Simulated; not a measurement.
An input for HfN(111), Hf-ended-slab alone, frozen as in the stack:

Input:
```yaml
crystal:
  lattice:
    - [5.495370101, 0.0, 0.0]
    - [-2.747685051, 4.759130111, 0.0]
    - [0.0, 0.0, 35.573]
  atoms:
    - { symbol: Hf, position: [0.333381031, 0.333309704, 0.251393442] }
    - { symbol: Hf, position: [0.666690296, 1.000071327, 0.251393442] }
    - { symbol: Hf, position: [-0.000071327, 0.666618969, 0.251393442] }
    - { symbol: N, position: [0.333335064, 1.000009173, 0.287943807] }
    - { symbol: N, position: [0.666674109, 0.666664936, 0.287943807] }
    - { symbol: N, position: [-0.000009173, 0.333325891, 0.287943807] }
    - { symbol: Hf, position: [0.0, 0.0, 0.323133741] }
    - { symbol: Hf, position: [0.333333333, 0.666666667, 0.323116276] }
    - { symbol: Hf, position: [0.666666667, 0.333333333, 0.323247503] }
    - { symbol: N, position: [0.333750866, 0.333376451, 0.361293123] }
    - { symbol: N, position: [0.666623549, 1.000374414, 0.361293123] }
    - { symbol: N, position: [-0.000374414, 0.666249134, 0.361293123] }
    - { symbol: Hf, position: [0.332155271, 0.998805801, 0.399246107] }
    - { symbol: Hf, position: [0.66665053, 0.667844729, 0.399246107] }
    - { symbol: Hf, position: [0.001194199, 0.33334947, 0.399246107] }
    - { symbol: N, position: [0.0, 0.0, 0.434995633] }
    - { symbol: N, position: [0.333333333, 0.666666667, 0.434992588] }
    - { symbol: N, position: [0.666666667, 0.333333333, 0.433664381] }
    - { symbol: Hf, position: [0.337969866, 0.333521159, 0.470860032] }
    - { symbol: Hf, position: [0.666478841, 1.004448707, 0.470860032] }
    - { symbol: Hf, position: [-0.004448707, 0.662030134, 0.470860032] }
  symmetry: { detect: true }
basis:
  ecutwfc: 420
  ecutrho_ratio: 4
  xc_grid: 2
kpoints:
  mp_grid: { grid: [7, 7, 1] }
hamiltonian:
  xc: pbe
  dispersion: d3bj
  pseudopotentials: { kind: paw }
scf:
  n_extra_bands: 46
  occupations: { method: fermi_dirac, width: 0.05 }
output:
  forces: true
  eigenvalues: true
efield:
  axis: 3
  dipole_correction: true
```

All values below come from PBE+D3(BJ) (plane waves to 420 eV, PAW). No spin–orbit coupling. Its k-point mesh 7×7×1, Fermi–Dirac width 0.05 eV. A dipole correction is on.

### Question
Write the closing report of this run, without the band table and long remarks, to eight decimals at most.

### Answer
```
SCF converged after 10 iterations
Free energy (F): -192142.732484 eV
Harris-Foulkes:  -192142.732483 eV  (|F-HF|=3.55e-7)
Internal energy: -192142.613898 eV  (E = F + TS)
E sigma→0 (E₀):  -192142.673191 eV
Entropy (-TS):   -0.118585 eV (-5.647 meV/atom)
Fermi energy:    3.651764 eV
Dipole field:    D = -0.000072 V/Å  (p = -0.000370 e·Å, saw-weighted, corrected)
Work function:   Φ+ = 4.4879 eV   Φ− = 4.4854 eV
Levels:          The Fermi level and band energies are counted from a zero that moves with the ramp; work functions are not
--- Per-component energies (eV) ---
  E_band       = -5163.871533
  E_kinetic    = 6278.310119
  E_local      = -1419300.663096  (includes V_loc(G=0)·N_el)
  E_nonlocal   = -14518.976857
  E_hartree    = 704682.224507
  E_xc         = -4149.681620
  E_vxc        = -3894.834120  (∫ρ·V_xc dr)
  E_paw        = -84275.129532  (= ΣΔE_a)
  E_vpaw       = 16907.842018  (= ΣTr[D̂ρ^β])
  E_aug_tail   = 0.000854  (compensation charges beyond the density's cutoff)
  E_efield     = 0.000000  (sawtooth field / dipole correction)
  E_vefield    = 0.000047  (∫n·V_field dr)
  E_ewald      = 619147.848161
  E_disp       = -6.546435  (pairwise vdW)
  E_smearing   = -0.118585  (= −TS)
  E_closure    = 0.000000  (closes the sum)
  Σ components = -192142.732484   (vs F -192142.732484, Δ=0.00e0)
--- Forces (eV/Å), atoms counted from 1 ---
  atom   1  Hf    -0.00454943     0.00072386     0.00704977
  atom   2  Hf     0.00164783    -0.00430185     0.00704977
  atom   3  Hf     0.00290160     0.00357799     0.00704977
  atom   4  N      0.00105671     0.00240613     0.05736906
  atom   5  N      0.00155541    -0.00211820     0.05736906
  atom   6  N     -0.00261212    -0.00028792     0.05736906
  atom   7  Hf     0.00000000     0.00000000    -0.09444009
  atom   8  Hf     0.00000000     0.00000000    -0.08879474
  atom   9  Hf     0.00000000     0.00000000    -0.12463610
  atom  10  N     -0.01145172    -0.00194584    -0.05412362
  atom  11  N      0.00741101    -0.00894456    -0.05412362
  atom  12  N      0.00404071     0.01089040    -0.05412362
  atom  13  Hf     0.00232034     0.00782724     0.12776330
  atom  14  Hf     0.00561842    -0.00592309     0.12776330
  atom  15  Hf    -0.00793876    -0.00190415     0.12776330
  atom  16  N     0.00000000    0.00000000    -0.23248991
  atom  17  N     0.00000000    0.00000000    -0.23769627
  atom  18  N     0.00000000    0.00000000     0.13357441
  atom  19  Hf    -0.28954213    -0.01250028     0.07676245
  atom  20  Hf     0.15559663    -0.24450070     0.07676245
  atom  21  Hf     0.13394550     0.25700098     0.07676245
  max |Σ_I F_I| component: 1.98e-5 eV/Å
```

Cost: roughly 5 core-minutes.
